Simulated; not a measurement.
Starting structure for S on the 1x1 (110) surface of zinc-blende InP (cut with top plane In + P), one in a 1x1 cell, started at the site 'hollow In-In-P-P'.

Host crystal: zinc-blende InP, with a band gap (PBE, scalar-relativistic without spin-orbit coupling).

```xyz
11
Lattice="4.2144 0.0000 0.0000 0.0000 5.9600 0.0000 0.0000 0.0000 27.5000" Properties=species:S:1:pos:R:3 pbc="T T T"
In     2.1072     3.2797     9.9715
P      0.0000     4.5328     9.3145
In     0.0000    -0.1360    11.5677
P      2.1072     1.3599    11.6470
In     2.1072     2.8716    13.7501
P      0.0000     4.3858    13.7499
In     0.0000    -0.1360    15.9322
P      2.1072     1.3598    15.8531
In     2.1072     3.2796    17.5286
P      0.0000     4.5328    18.1854
S      4.2144     1.3979    18.9654
```

Method: PBE (plane waves to 420 eV, PAW).

Model: 11-atom slab, 8.9 Å thick at the start under the adsorbate (thin: gaps and levels are the slab's own), 6x4x1 mesh, Fermi-Dirac 0.01 eV, dipole correction, 4 atoms held, the rest relaxed; held to the start's symmetry, so lower structures may exist; spin-polarised, no spin-orbit, no U, no dispersion correction. Held atoms (counted from 1): 1, 2, 3, 4.

Task: Which atoms move most when this structure relaxes, how far, and what energy is gained?

Result: the energy falls by 1.56 eV. The run ends with a moment of 0.1 μB a cell, a value that depends on the mesh. At the end it is bonded to P. In PBE it is, or lies within 0.03 eV of, the lowest of the starts that converged. Moves over a fifth of the largest (Å, atoms counted from 1):

```json
[
 {"atom": "S11", "Δx": "0.00", "Δy": "-1.05", "Δz": "0.29"},
 {"atom": "In9", "Δx": "0.00", "Δy": "-0.57", "Δz": "0.63"}
]
```

Path of the relaxation:

```
step  E − E_final (eV)
----  ----------------
1                1.560
2                1.049
4                0.303
5                0.172
7                0.048
8                0.016
10               0.000
11               0.000
```
